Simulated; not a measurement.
GaP (F-43m), PBEsol with spin-orbit coupling, rigid bands run with an electronic-structure code: Condition of this run: spin-orbit coupling switched on. band gap 1.43 eV, N_c = 3.98e19 cm⁻³ and N_v = 2.22e19 cm⁻³ at 300 K, conductivity masses of 0.345 mₑ (electrons) and 0.478 mₑ (holes). Take k_BT = 0.02585 eV.

Q: What thermal injection velocity √(2k_BT/πm) limits a ballistic channel?

A: 9.16e6 cm/s for electrons and 7.78e6 cm/s for holes, a ratio of √(m_h/m_e) = 1.18, for dilute carriers.

Q: A film of it is 2 nm thick. Estimate the confinement energies in an infinite well.

A: ħ²π²/(2m t²) = 0.376 eV·nm²/(m/mₑ × t²) gives 272 meV for electrons and 197 meV for holes, so the gap would widen to about 1.90 eV. Finite barriers and nonparabolic bands lower this, and with several valleys or bands the heaviest mass along the normal sets the lowest level, not this average.

Q: Find the intrinsic carrier density and the intrinsic Fermi level.

A: n_i = √(N_c N_v) exp(−E_g/2k_BT) = 2.97e19 × exp(−27.66) = 2.9e7 cm⁻³. The level lies (k_BT/2) ln(N_v/N_c) = -8 meV from mid-gap (positive towards the conduction band). Each 0.1 eV added to the gap lowers n_i by a factor of 6.9.

Rigid, parabolic bands with the computed gap; masses take one relaxation time for all states.
